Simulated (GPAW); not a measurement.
Worked example: self-consistent single point of Mg₂Ge (Fm-3m, 3 atoms in the cell) in GPAW.

Method of the run: PBEsol, GPAW PAW datasets PBEsol (made by gpaw-setup) (plane waves; GPAW).

```xyz
3
Lattice="0.0000 3.2024 3.2024 3.2024 0.0000 3.2024 3.2024 3.2024 0.0000" Properties=species:S:1:pos:R:3 pbc="T T T"
Mg     4.8037     4.8037     4.8037
Mg     1.6012     1.6012     1.6012
Ge     0.0000     0.0000     0.0000
```

Reference input (self-consistent single point, DFT PBE, plane waves, GPAW PAW datasets PBE (gpaw-data 1.0.1)): mode = pw; ecut = 800 eV; xc = PBE; kpts = 6 6 6; mesh shift (steps) = 0 0 0; occupations.name = fermi-dirac; occupations.width = 0.136 eV; nbands = -8; convergence.density = 1e-05 e/electron; convergence.bands = -6; symmetry.symmorphic = false; symmetry.tolerance = 0.0005. This run's input differs from it in these lines:

```diff
@@ -14,7 +14,7 @@
 calc = GPAW(mode={'name': 'pw', 'ecut': 800},
-            xc='PBE',
+            xc='PBEsol',
             kpts={'size': (6, 6, 6), 'gamma': True},
             occupations={'name': 'fermi-dirac', 'width': 0.136},
-            nbands=-8,
-            convergence={'density': 1e-05, 'bands': -6},
+            nbands=-11,
+            convergence={'density': 1e-05},
             symmetry={'symmorphic': False, 'tolerance': 0.0005},
```

Its files differ too (potentials: GPAW PAW datasets PBEsol (made by gpaw-setup)).

Log, with long lists cut:

```
     iter     time        total  log10-change:
                         energy   eigst   dens
iter:   1 --:--:--    -9.730174
iter:   2 --:--:--    -9.687642   -0.68  -1.16
iter:   3 --:--:--    -9.411494   -1.29  -1.20
iter:   4 --:--:--    -9.417572   -2.09  -1.61
iter:   5 --:--:--    -9.411274c  -2.44  -1.73
iter:   6 --:--:--    -9.409032c  -3.35  -2.51
iter:   7 --:--:--    -9.409192c  -4.39  -3.21
iter:   8 --:--:--    -9.408836c  -5.02  -3.16
iter:   9 --:--:--    -9.408883c  -6.02  -3.73
iter:  10 --:--:--    -9.408864c  -7.41c -4.00
iter:  11 --:--:--    -9.408876c  -7.32  -4.04
iter:  12 --:--:--    -9.408858c  -6.99  -3.98
iter:  13 --:--:--    -9.408857c  -8.32c -5.11c
Converged after 13 iterations.

Dipole moment: (-0.000003, -0.000003, -0.000003) |e|*Ang

Energy contributions relative to reference atoms: (reference = -67931.130601)

Kinetic:         +8.862141
Potential:       -4.958893
External:        +0.000000
XC:             -13.211724
Entropy (-ST):   -0.019805
Local:           -0.090478
SIC:             +0.000000
--------------------------
Free energy:     -9.418760
Extrapolated:    -9.408857

Showing only first 2 kpts
 Kpt  Band  Eigenvalues  Occupancy
  0    10      4.37081    1.39698
  0    11      4.37081    1.39698
  0    12      5.31913    0.00433
  0    13      7.15203    0.00000

  1    10      3.58942    1.99724
  1    11      3.58942    1.99724
  1    12      6.28241    0.00000
  1    13      6.82922    0.00000

Fermi level: 4.48507

No gap
No difference between direct/indirect transitions
Energy (eV): -9.408857

Forces in eV/Ang:
  0 Mg   -0.00000   -0.00000   -0.00000
  1 Mg   -0.00000   -0.00000    0.00000
  2 Ge    0.00000   -0.00000    0.00000

Stress tensor:
     0.005352    -0.000000     0.000000
    -0.000000     0.005352    -0.000000
     0.000000    -0.000000     0.005352
Stress (GPa, Voigt): [ 0.8575  0.8575  0.8575 -0.      0.     -0.    ]
```

The run converged in 13 iterations. The log's "No gap" doesn't show that Mg₂Ge is a metal: it is a narrow-gap semiconductor, and with a smearing of 0.136 eV the Fermi level can slip into a band edge, upon which GPAW reports no gap. The PBE reference run printed a gap of 0.143 eV. GPAW prints stress with tension positive. Against the reference run the pressure goes from 0.43 to -0.86 GPa.

The starting cell comes from a database of computed structures (which also holds hypothetical and non-ambient phases and stackings), without a prior relaxation at this level. Its lattice was rescaled by a random factor within 2.5 % of one.
